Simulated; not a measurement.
## Ag: response to strain

The parent structure is Ag in the fcc (Cu type) structure (space group Fm-3m, No. 225; relaxed with 0.1 eV smearing).

```xyz
1
Lattice="0.0000 2.0745 2.0745 2.0745 0.0000 2.0745 2.0745 2.0745 0.0000" Properties=species:S:1:pos:R:3 pbc="T T T"
Ag     0.0000     0.0000     0.0000
```

Cartesian axes are those of the cell as printed.

Strains are applied to the cell and any free atomic positions relax; under biaxial strain the out-of-plane vector relaxes too; under stress the whole cell relaxes.

Computed with DFT with PBE, PAW potentials and a 420 eV plane-wave cutoff, spin-orbit coupling left out, earlier PAW set.

Notes on the quantities. energy relative to the base: free energy F; pressure: mean of the normal stresses, compression positive.

```json
[
 {"case": "base", "shortest interatomic distance": "5.544 bohr", "energy relative to the base": "0 meV/atom", "pressure": "0.0 GPa"},
 {"case": "biaxial strain −1.12 %, plane normal [001], relaxed out of plane", "shortest interatomic distance": "5.482 bohr", "energy relative to the base": "+1.1 meV/atom", "pressure": "[?]"},
 {"case": "biaxial strain +1.43 %, plane normal [001], relaxed out of plane", "shortest interatomic distance": "5.525 bohr", "energy relative to the base": "+1.5 meV/atom", "pressure": "-0.6 GPa"},
 {"case": "isotropic strain −0.55 %", "shortest interatomic distance": "5.513 bohr", "energy relative to the base": "+1.4 meV/atom", "pressure": "1.6 GPa"},
 {"case": "uniaxial strain ε_xx = −1.43 %", "shortest interatomic distance": "5.504 bohr", "energy relative to the base": "+1.3 meV/atom", "pressure": "1.4 GPa"},
 {"case": "uniaxial strain ε_xx = +3.05 %", "shortest interatomic distance": "5.544 bohr", "energy relative to the base": "[?]", "pressure": "-2.5 GPa"},
 {"case": "uniaxial strain ε_yy = −0.41 %", "shortest interatomic distance": "5.533 bohr", "energy relative to the base": "+0.1 meV/atom", "pressure": "[?]"},
 {"case": "uniaxial strain ε_zz = −1.55 %", "shortest interatomic distance": "5.501 bohr", "energy relative to the base": "+1.5 meV/atom", "pressure": "1.5 GPa"},
 {"case": "uniaxial stress, 2 GPa tension along x", "shortest interatomic distance": "5.453 bohr", "energy relative to the base": "[?]", "pressure": "–"},
 {"case": "uniaxial stress, 3 GPa tension along x", "shortest interatomic distance": "5.421 bohr", "energy relative to the base": "+9.2 meV/atom", "pressure": "–"}
]
```

Question: Some entries are withheld; estimate them.

Answer: 
- biaxial strain −1.12 %, plane normal [001], relaxed out of plane, pressure: 0.6 GPa
- uniaxial strain ε_xx = +3.05 %, energy relative to the base: +5.3 meV/atom
- uniaxial strain ε_yy = −0.41 %, pressure: 0.4 GPa
- uniaxial stress, 2 GPa tension along x, energy relative to the base: +4.4 meV/atom

Stability under load was not tested beyond the relaxation.
